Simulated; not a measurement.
Consider RbCl in the rock salt structure (space group Fm-3m, No. 225; a = 6.6138 Å). Axes: x, y, z lie along the cube axes.

Computed with r2SCAN/PAW, no spin-orbit coupling.

Strains are applied to the cell and any free atomic positions relax.

One change was made to it. Results:

The electron mass changes from 0.43 mₑ (at Γ) to 0.40 mₑ (at Γ); the valley order (the lowest conduction-band minima on the path, energy above the VBM, named in the base's zone) goes from Γ 5.55 eV; X along ⟨100⟩ 6.67 eV to Γ 6.18 eV; X along ⟨100⟩ 6.46 eV; the energy rises by 71 meV/atom.

Problem. What was done to the base?
A. isotropic strain −0.58 %
B. strain tensor (xx, yy, zz, yz, xz, xy) = (+0.82, +0.14, −3.59, −0.86, +0.41, +0.02) %
C. isotropic strain −5.71 %
D. uniaxial strain ε_zz = +0.51 %

Solution. C, isotropic strain −5.71 %. For comparison, the valley order in the other runs: uniaxial strain ε_zz = +0.51 % gives Γ 5.53 eV; X along [100] 6.67 eV; X along [001] 6.68 eV; isotropic strain −0.58 % gives Γ 5.61 eV; X along ⟨100⟩ 6.66 eV; strain tensor (xx, yy, zz, yz, xz, xy) = (+0.82, +0.14, −3.59, −0.86, +0.41, +0.02) % gives Γ 5.58 eV; X along [001] 6.55 eV; X along [010] 6.62 eV; X along [100] 6.63 eV.

The levels and masses belong to the bands next to the band gap. Masses are band curvatures over ±0.01 Å⁻¹ around the edge. Whether these cells are dynamically stable was not tested.
